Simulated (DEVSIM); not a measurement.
System: TiN/TiO2/p-In0.53Ga0.47As capacitor, at 300 K.

```
layer (left to right)        material  thickness (nm)  Na (cm⁻³)
---------------------  --------------  --------------  ---------
1                                TiO2            2.50          -
2                      In0.53Ga0.47As             800       5e17
```

Metal gate on the left, work function 4.7 eV. Fixed charge at the semiconductor interface -1.9e10 cm⁻² (in units of +e); no interface traps.

This is a model device: material constants are rounded textbook-type values typed into the input, and sizes, dopings and lifetimes were drawn at random. Values at 300 K.

| parameter | TiO2 | In0.53Ga0.47As |
|---|---|---|
| gap (eV) | 3.2 | 0.74 |
| affinity (eV) | 3.9 | 4.51 |
| permittivity | 60 | 13.9 |
| Nc (cm⁻³) | - | 2.1e17 |
| Nv (cm⁻³) | - | 7.7e18 |

Model (solved in DEVSIM): 1D Poisson equation in equilibrium, Boltzmann statistics, complete ionisation; no quantum confinement or tunnelling. Metal contacts follow the ideal Schottky-Mott rule: no Fermi-level pinning, no interface dipoles.

The TiO2 thickness was swept, all else fixed.

```
TiO2 thickness (μm)  capacitance of the dielectric stack (μF/cm²)
-------------------  --------------------------------------------
0.001                                                        53.1
0.0014                                                       37.9
0.0017                                                       31.3
0.0021                                                       25.3
0.0025                                                       21.3
0.003                                                        17.7
```

From the first row to the last the capacitance of the dielectric stack goes from 53.1 to 17.7.
